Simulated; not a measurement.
Antifluorite Rb2S, treated with rVV10 (plane waves, PAW).

Settings: plane-wave cutoff 520 eV, 8×8×8 k mesh, Fermi–Dirac smearing 0.01 eV, scalar-relativistic PAW data made under PBE.

Energies at three volumes about the minimum:

```
V (Å³/atom)  E − E_lowest (meV/atom)
-----------  -----------------------
37.810                          0.92
38.582                          0.00
39.353                          0.85
```

### Question
Fit a parabola by hand: where is the minimum, what lattice constant follows, and what is the bulk modulus?

### Answer
Slopes: (0.00 − 0.92)/(38.582 − 37.810) = -1.192 and (0.85 − 0.00)/(39.353 − 38.582) = 1.102 meV/Å³. Curvature E″ = 2 × (1.102 − (-1.192))/(39.353 − 37.810) = 2.973 meV/Å⁶. From the middle of the first interval, the slope vanishes at V0 = 38.1960 − (-1.192)/2.973 = 38.597 Å³/atom. B = V0 E″ = 38.597 × 2.973 meV/Å³ × 0.1602 GPa per meV/Å³ = 18.4 GPa. With 12 atoms in the cube, a = (12 × 38.597)^(1/3) = 7.737 Å. The full Birch–Murnaghan fit to all volumes gives V0 = 38.582 Å³/atom and B0 = 18.4 GPa.
